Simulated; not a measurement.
The slab is beta-cristobalite SiO2(111) with single silanols, 2x2 cell, lowest Si atoms H-capped and held; cell 10.3 x 10.3 Å at 60°; in-plane lattice constant set by hand; about 7 Å thick over the host's atoms, 24 atoms held. Computed with PBE-D3(BJ) (plane waves to 420 eV, PAW). Sampling: 1x1x1 k points. The slab states were run without spin polarisation. Results hold for this slab, coverage and mesh. All energies are electronic energies at 0 K, without vibrations. Each state was relaxed from one prepared geometry.

End state of this step: the surface fragment of ZrCl4 exchanges a second ligand with a neighbouring O-H group. Atoms near the product:

```
atom     x (Å)   y (Å)   z (Å)
------  ------  ------  ------
Si(0)   -0.097   0.300   7.635
O(17)    1.437   0.827   7.508
O(48)   -0.586   0.628   9.185
H(49)    1.437   0.811  10.187
O(52)    2.656   4.195   9.277
H(53)    2.493   3.322   9.677
O(54)    5.073  -0.479   9.192
H(55)    5.425   0.084   9.903
Zr(a0)  -1.724   2.101   9.930
Cl(a1)   2.534   1.225  10.748
Cl(a3)  -0.344   3.211  11.440
Cl(a4)  -3.459   1.209  11.273
```

**Question.** What energy does it take to move HCl into the gas, one a cell, with the surface relaxed behind it, and what are its closest contacts before it leaves?

**Answer.** 0.18 eV. Its closest contacts to the rest of the cell: H(49)...O(48) 2.26 Å, Cl(a1)...H(53) 2.35 Å, H(49)...O(17) 2.68 Å.

The cristobalite slab is an idealised model of a hydroxylated silica surface, not a relaxed bulk phase.
